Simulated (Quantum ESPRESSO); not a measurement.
Output of a Quantum ESPRESSO run (abridged):

```
     Message from routine setup:
     using ibrav=0 with symmetry is DISCOURAGED, use correct ibrav instead
     G-vector sticks info
     --------------------
     sticks:   dense  smooth     PW     G-vecs:    dense   smooth      PW
     Sum        1555     769    223                79499    28123    4331

     bravais-lattice index     =            0
     lattice parameter (alat)  =       7.5085  a.u.
     unit-cell volume          =     588.1243 (a.u.)^3
     number of atoms/cell      =            4
     number of atomic types    =            2
     number of electrons       =        42.00
     number of Kohn-Sham states=           25
     kinetic-energy cutoff     =      50.0000  Ry
     charge density cutoff     =     400.0000  Ry
     scf convergence threshold =      1.0E-11
     mixing beta               =       0.4000
     number of iterations used =            8  plain     mixing
     Exchange-correlation=  SLA  PZ   NOGX NOGC
                           (   1   1   0   0   0   0   0)

     crystal axes: (cart. coord. in units of alat)
               a(1) = (   1.000000   0.000000   0.000000 )
               a(2) = (  -0.500000   0.866025   0.000000 )
               a(3) = (   0.000000   0.000000   1.604250 )

     reciprocal axes: (cart. coord. in units 2 pi/alat)
               b(1) = (  1.000000  0.577350 -0.000000 )
               b(2) = (  0.000000  1.154701  0.000000 )
               b(3) = (  0.000000 -0.000000  0.623344 )

     ./mn_lda_v1.5.uspp.F.UPF
     Pseudo is Ultrasoft + core correction, Zval = 15.0
     Using radial grid of  859 points,  6 beta functions with:
     Q(r) pseudized with  8 coefficients,  rinner =    0.950   0.950   0.950
                                                       0.950   0.950

     ./s_lda_v1.4.uspp.F.UPF
     Pseudo is Ultrasoft + core correction, Zval =  6.0
     Using radial grid of  907 points,  6 beta functions with:
     Q(r) pseudized with  8 coefficients,  rinner =    1.300   1.300   1.300
                                                       1.300   1.300

     atomic species   valence    mass     pseudopotential
     Mn               15.00    54.93800     Mn( 1.00)
     S                 6.00    32.06000     S ( 1.00)

     Starting magnetic structure
     atomic species   magnetization
     Mn              0.267
     S               0.000

      6 Sym. Ops. (no inversion) found

   Cartesian axes

     site n.     atom                  positions (alat units)
         1        Mn     tau(   1) = (  -0.0000000   0.5773503   1.6149725  )
         2        Mn     tau(   2) = (   0.5000000   0.2886751   0.8002960  )
         3        S      tau(   3) = (   0.5000000   0.2886751   0.2023761  )
         4        S      tau(   4) = (  -0.0000000   0.5773503   1.0044849  )

     number of k points=    12  Fermi-Dirac smearing, width (Ry)=  0.0073
                       cart. coord. in units 2pi/alat
        k(    1) = (   0.0000000   0.0000000   0.0000000), wk =   0.0133333
        k(    2) = (   0.0000000   0.0000000   0.2077815), wk =   0.0266667
        k(    3) = (   0.0000000   0.2309401   0.0000000), wk =   0.0800000
   [... 9 lines left out ...]

     Dense  grid:    79499 G-vectors     FFT dimensions: (  48,  48,  80)

     Smooth grid:    28123 G-vectors     FFT dimensions: (  36,  36,  60)

     Initial potential from superposition of free atoms

     starting charge      40.9998, renormalised to      42.0000

     Self-consistent Calculation

     iteration #  1     ecut=    50.00 Ry     beta= 0.40
     Davidson diagonalization with overlap
     ethr =  1.00E-02,  avg # of iterations =  3.0

     total energy              =    -470.04634961 Ry
     estimated scf accuracy    <       1.39136361 Ry

     total magnetization       =     7.62 Bohr mag/cell
     absolute magnetization    =     7.69 Bohr mag/cell

     iteration #  2     ecut=    50.00 Ry     beta= 0.40
     Davidson diagonalization with overlap
     ethr =  3.31E-03,  avg # of iterations =  5.3

     total energy              =    -470.29255414 Ry
     estimated scf accuracy    <       1.41309575 Ry

     total magnetization       =     6.56 Bohr mag/cell
     absolute magnetization    =     6.76 Bohr mag/cell

     iteration #  3     ecut=    50.00 Ry     beta= 0.40
     Davidson diagonalization with overlap
     ethr =  3.31E-03,  avg # of iterations =  3.3

     total energy              =    -470.53332783 Ry
     estimated scf accuracy    <       0.05890791 Ry

     total magnetization       =     7.83 Bohr mag/cell
     absolute magnetization    =     7.86 Bohr mag/cell

   [... 26 blocks of this kind left out ...]

     iteration # 30     ecut=    50.00 Ry     beta= 0.40
     Davidson diagonalization with overlap
     ethr =  1.00E-13,  avg # of iterations =  2.5

     total energy              =    -470.55924795 Ry
     estimated scf accuracy    <          2.1E-11 Ry

     total magnetization       =     7.81 Bohr mag/cell
     absolute magnetization    =     7.85 Bohr mag/cell

     iteration # 31     ecut=    50.00 Ry     beta= 0.40
     Davidson diagonalization with overlap
     ethr =  1.00E-13,  avg # of iterations =  3.2

     Magnetic moment per site  (integrated on atomic sphere of radius R)
     atom   1 (R=0.247)  charge= 12.9014  magn=  3.4239
     atom   2 (R=0.247)  charge= 12.8997  magn=  3.4545
     atom   3 (R=0.247)  charge=  4.0104  magn=  0.0044
     atom   4 (R=0.247)  charge=  3.9960  magn=  0.0096

     End of self-consistent calculation

 ------ SPIN UP ------------

          k = 0.0000 0.0000 0.0000 (  3525 PWs)   bands (ev):

   -73.5466 -73.5182 -42.6558 -42.6474 -42.6474 -42.6456 -42.6112 -42.6112
    -6.8298  -6.1031   1.4019   2.5506   2.5506   2.5920   2.7249   2.7249
     4.4164   4.4164   4.7019   4.7019   4.8687   6.6884   6.6884   7.5619
     7.7010

          k = 0.0000 0.0000 0.2078 (  3549 PWs)   bands (ev):

   -73.5466 -73.5182 -42.6555 -42.6474 -42.6474 -42.6459 -42.6112 -42.6112
    -6.6694  -6.2936   1.6396   2.2295   2.5576   2.5576   2.6869   2.6869
     4.5080   4.5080   4.6564   4.6564   5.4340   6.5857   6.9129   6.9129
     7.4236

   [... 10 blocks of this kind left out ...]

 ------ SPIN DOWN ----------

          k = 0.0000 0.0000 0.0000 (  3525 PWs)   bands (ev):

   -69.6659 -69.6576 -38.9549 -38.9491 -38.8620 -38.8620 -38.8490 -38.8490
    -6.6649  -5.9659   1.7516   3.6084   3.6084   3.6818   3.7556   3.7556
     7.3603   7.3603   7.6491   7.8382   7.8382   8.7639   9.0142   9.0142
     9.6188

          k = 0.0000 0.0000 0.2078 (  3549 PWs)   bands (ev):

   -69.6659 -69.6576 -38.9536 -38.9504 -38.8620 -38.8620 -38.8490 -38.8490
    -6.5111  -6.1485   2.1373   3.0667   3.6000   3.6000   3.7467   3.7467
     7.5187   7.5187   7.7773   7.7773   8.1616   8.8827   9.1723   9.1723
     9.6792

   [... 10 blocks of this kind left out ...]

     the Fermi energy is     7.2359 ev

!    total energy              =    -470.55924795 Ry
     estimated scf accuracy    <          3.1E-13 Ry
     smearing contrib. (-TS)   =      -0.00949001 Ry
     internal energy E=F+TS    =    -470.54975794 Ry

     The total energy is F=E-TS. E is the sum of the following terms:
     one-electron contribution =    -316.52764637 Ry
     hartree contribution      =     168.90024750 Ry
     xc contribution           =     -69.21453629 Ry
     ewald contribution        =    -253.70782278 Ry

     total magnetization       =     7.81 Bohr mag/cell
     absolute magnetization    =     7.85 Bohr mag/cell

     convergence has been achieved in  31 iterations

     Forces acting on atoms (cartesian axes, Ry/au):

     atom    1 type  1   force =     0.00000000    0.00000000   -0.00574731
     atom    2 type  1   force =     0.00000000    0.00000000    0.00116001
     atom    3 type  2   force =     0.00000000    0.00000000    0.00058229
     atom    4 type  2   force =     0.00000000    0.00000000    0.00400501

     Total force =     0.007124     Total SCF correction =     0.000001

          total   stress  (Ry/bohr**3)                   (kbar)     P=     -110.81
  -0.00072605   0.00000000   0.00000000         -106.80        0.00        0.00
   0.00000000  -0.00072605   0.00000000            0.00     -106.80        0.00
   0.00000000   0.00000000  -0.00080773            0.00        0.00     -118.82

   JOB DONE.
```

Problem. Write an input that gives this output.

Solution. Other spellings and defaults could give the same log, and not every line can be read from it. The input that was run (DFT, LDA (PZ), plane waves, GBRV 1.5 ultrasoft (LDA) pseudopotentials):

```fortran
&control
 calculation = 'scf',
 prefix = 'mns',
 outdir = './tmp/',
 pseudo_dir = './',
 tprnfor = .true.,
 tstress = .true.,
/
&system
 ibrav = 0,
 nat = 4,
 ntyp = 2,
 ecutwfc = 50,
 ecutrho = 400,
 occupations = 'smearing',
 smearing = 'fd',
 degauss = 0.0073499,
 nspin = 2,
 starting_magnetization(1) = 0.267,
/
&electrons
 conv_thr = 1.0e-11,
 mixing_beta = 0.4,
/
ATOMIC_SPECIES
Mn    54.9380  mn_lda_v1.5.uspp.F.UPF
S     32.0600  s_lda_v1.4.uspp.F.UPF
ATOMIC_POSITIONS crystal
Mn    0.33333333    0.66666667    1.00668400
Mn    0.66666667    0.33333333    0.49886000
S     0.66666667    0.33333333    0.12615000
S     0.33333333    0.66666667    0.62614000
K_POINTS automatic
5 5 3  0 0 0
CELL_PARAMETERS angstrom
   3.97334840     0.00000000     0.00000000
  -1.98667420     3.44102065     0.00000000
   0.00000000     0.00000000     6.37424300
```

The starting cell comes from a database of computed structures (which also holds hypothetical and non-ambient phases and stackings), without a prior relaxation at this level. Its lattice was rescaled by up to half a per cent. One atom was moved a little off its site on purpose. The magnetic order is the one reached from the typed start; others were not searched systematically. With a pressure of about -11 GPa the cell is away from its equilibrium volume at this level.
